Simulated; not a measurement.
# A constructed model of the (0001) surface of hcp Ti, a layer of Ge in place of the third plane (bottom of the slab: a bare face, its two planes held)

Computed with PBE (plane waves to 420 eV, PAW).

Model: 6-atom slab, 11.1 Å thick at the start, 15x15x1 mesh, Fermi-Dirac 0.1 eV, dipole correction, 2 atoms held, the rest relaxed; start symmetry kept, larger cells not searched; no spin, no spin-orbit, no U. In PBE it is, or lies within 0.01 eV a 1x1 cell of, the lowest of the 2 structures of its composition computed so far; larger cells were not tried.

| Quantity | Result |
|---|---|
| work function of the top face | 4.42 eV |
| cost | around 50 core-seconds (rough) |
